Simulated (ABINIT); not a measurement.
ABINIT 10.0.3, DFT, PBE, plane waves, JTH v2.0 PBE PAW: zinc-blende InP, 2 atoms. Basis and mesh were picked for this test and aren't claimed converged.

```
Property                                           Value
-----------------------  -------------------------------
cell                     4.15, 4.15, 4.15 Å; 60, 60, 60°
task                                                 scf
ecut                                               15 Ha
pawecutdg                                          30 Ha
nband                                                 16
k mesh (ngkpt)                                  10×10×10
shiftk                                             0×0×0
nstep                                                100
tolvrs                                             1e-09
occopt                                                 7
tsmear                                          0.002 Ha
diemac                                                12
prtwf                                                  0
prtden                                                 0
paral_kgb                                              0
iscf                                                  12
wfoptalg                                    10 (default)
nline                                        4 (default)
dielng                                 1.07748 (default)
kptopt                                       1 (default)
k-points after symmetry                               47
bands                                                 16
symmetry operations                                   24
```

It runs on a single node (AMD EPYC (Zen 5), 96 cores on 1 socket, no SMT, 12 L3 cache groups; 94 cores' worth of CPU time may be used).

Run on 4 ranks, it takes 7.4 s from launch to exit:

```bash
OMP_NUM_THREADS=1 mpirun -np 4 abinit run.abi
```

From its output:

```
 Symmetries : space group F-4 3 m (#216); Bravais cF (face-center cubic)
================================================================================
 Values of the parameters that define the memory need of the present run
     intxc =       0    ionmov =       0      iscf =      12    lmnmax =      18
     lnmax =       6     mgfft =      30  mpssoang =       3    mqgrid =    3001
     natom =       2  nloc_mem =       2    nspden =       1   nspinor =       1
    nsppol =       1      nsym =      24    n1xccc =       1    ntypat =       2
    occopt =       7   xclevel =       2
-    mband =          16        mffmem =           1         mkmem =          12
       mpw =         962          nfft =       27000          nkpt =          47
Pmy_natom=         1
 PAW method is used; the additional fine FFT grid is defined by:
   mgfftf=        40    nfftf =     64000
================================================================================
P This job should need less than                      24.438 Mbytes of memory.
-          fftalg         312
           istwfk        2    0    0    0    0    3    0    0    0    0
            ngfft          30      30      30
          ngfftdg          40      40      40
-   mpi_nproc: 4, omp_nthreads: -1 (-1 if OMP is not activated)
solver: {iscf: 12, nstep: 100, nline: 4, wfoptalg: 10, }
...
-<BEGIN_TIMER mpi_nprocs = 4, omp_nthreads = 1, mpi_rank = 0>
- cpu_time =            7.3, wall_time =            7.3
-
- routine                                    cpu     %          wall   %        number of calls
-                                                                                (-1=no count)
- fourwf%(pot)                              3.651  12.5         3.653  12.5          19336
- pspini                                    0.708   2.4         0.708   2.4              1
- nonlop(apply)                             0.662   2.3         0.663   2.3          19336
- vtorho(MPI)                               0.529   1.8         0.529   1.8             19
- xc:pot/=fourdp                            0.449   1.5         0.449   1.5             20
- fourwf%(den)                              0.217   0.7         0.217   0.7           2052
- projbd                                    0.212   0.7         0.214   0.7          15304
- vtowfk(ssdiag)                            0.128   0.4         0.128   0.4             -1
- pawinit                                   0.107   0.4         0.107   0.4              2
- fourdp                                    0.087   0.3         0.087   0.3            328
- pawdenpot                                 0.063   0.2         0.063   0.2             19
- getghc(/=fourXX,nonlop,fock_XX)           0.061   0.2         0.058   0.2             -1
- vtowfk(contrib)                           0.057   0.2         0.057   0.2            228
- mkrho/=                                   0.030   0.1         0.030   0.1             38
- pawmkrho                                  0.023   0.1         0.023   0.1             19
- get_dtsets_pspheads                       0.021   0.1         0.021   0.1              1
- mkffnl                                    0.014   0.0         0.014   0.0            240
- abinit(outvars)                           0.011   0.0         0.011   0.0              1
- nonlop(forstr)                            0.011   0.0         0.011   0.0            108
- abinit(after driver)                      0.010   0.0         0.010   0.0              1
- pawdij/symdij                             0.010   0.0         0.010   0.0             19
- symrhg(no FFT)                            0.006   0.0         0.006   0.0             19
- newkpt(excl. rwwf   )                     0.006   0.0         0.006   0.0             -1
- pawmkrho:symrhoij                         0.006   0.0         0.006   0.0             19
- ewald                                     0.005   0.0         0.005   0.0              1
- stress                                    0.005   0.0         0.005   0.0              1
- forces                                    0.004   0.0         0.004   0.0              1
- abinit(init,iofn1,herald)                 0.004   0.0         0.004   0.0              1
- ewald2 (+vdw_dftd)                        0.003   0.0         0.003   0.0              1
- abinit(chkinp,chkvars)                    0.002   0.0         0.002   0.0              1
- nhatgrid                                  0.002   0.0         0.002   0.0              2
- vtorho:pawmkrhoij                         0.001   0.0         0.001   0.0             19
- vtowfk  (1)                               0.001   0.0         0.001   0.0            228
- setsym                                    0.001   0.0         0.001   0.0              1
- scfcv-scprqt                              0.000   0.0         0.000   0.0             19
- kpgsph                                    0.000   0.0         0.000   0.0             59
- others (124)                              0.000   0.0         0.000   0.0             -1
-<END_TIMER>
[partitions, summed over ranks]
 Partitioning of scfcv_core
- scfcv_core                               25.891  88.8        25.892  88.8              4
- scfcv_core(setvtr)                        0.148   0.5         0.148   0.5             76
- scfcv_core(loop, PAW)                     0.208   0.7         0.208   0.7             76
- scfcv_core(vtorho(f))                    23.304  79.9        23.305  79.9             76
- scfcv_core(mix den - newrho)              0.058   0.2         0.058   0.2             72
- scfcv_core(rhotov)                        1.991   6.8         1.991   6.8             72
- scfcv_core(afterscfloop)                  0.112   0.4         0.112   0.4              4
- scfcv_core(outscfcv)                      0.063   0.2         0.063   0.2              4
- subtotal                                 25.891  88.8        25.892  88.8
 Partitioning of vtorho
- vtorho                                   23.303  79.9        23.305  79.9             76
- vtorho(bef. spin loop)                    0.013   0.0         0.013   0.0             76
- vtorho(bef. kpt  loop)                    0.060   0.2         0.060   0.2             76
- vtorho(bef. vtowfk)                       0.071   0.2         0.071   0.2            893
- vtowfk                                   20.673  70.9        20.674  70.9            893
- vtorho(MPI)                               1.296   4.4         1.296   4.4             76
- vtorho(newocc)                            0.014   0.0         0.014   0.0             76
- vtorho(mkrho 1)                           1.042   3.6         1.042   3.6             76
- vtorho(mkrho 2)                           0.125   0.4         0.125   0.4             76
- subtotal                                 23.303  79.9        23.305  79.9
 Partitioning of vtowfk
- vtowfk                                   20.673  70.9        20.674  70.9            893
- cgwf                                     19.911  68.3        19.912  68.3            987
- vtowfk(subdiago)                          0.085   0.3         0.085   0.3            987
- vtowfk(pw_orthon)                         0.413   1.4         0.413   1.4            987
- vtowfk(2)                                 0.025   0.1         0.025   0.1             -4
- vtowfk(3)                                 0.236   0.8         0.236   0.8             -4
- subtotal                                 20.673  70.9        20.674  70.9
 Partitioning of getghc
- getghc                                   18.219  62.5        18.219  62.5          75801
- fourwf%getghc                            15.256  52.3        15.262  52.3          75801
- nonlop%getghc                             2.726   9.3         2.729   9.4          75801
- getghc(/=fourXX,nonlop,fock_XX)           0.237   0.8         0.227   0.8             -4
- subtotal                                 18.219  62.5        18.219  62.5
```

Times are wall-clock medians of two to five runs, from launch to exit, with nothing else on the machine. Unless noted, each process is bound to its own block of adjacent cores. The build: conda-forge: MPICH, OpenBLAS, FFTW3, no OpenMP, no ScaLAPACK; another build can shift the numbers. Scratch files lie in a memory file system.

Task: Read the timing block: which change would cut the largest part, on the same cores and with the result kept within 1.0 meV/atom in energy, 0.050 GPa in pressure?

Result: The largest part is solving the bands at each k-point (vtowfk), 70 % of the time from launch to exit. Inside it, the FFT part of H·ψ (fourwf%getghc) takes 3.8 s of 5.2 s. One change that relieves it (others may too): going from iscf = 12 to iscf = 17 (default), one of the fastest among the values tried that keep the result: 7.4 s to 4.7 s (1.6× as fast). The largest move is in solving the bands at each k-point (vtowfk): 5.2 s to 3.0 s. Most of it follows the count of iterations, 19 against 10. These two results differ by: energy under 0.001 meV/atom, pressure under 0.001 GPa. Others tried: iscf = 14 (4.7 s).
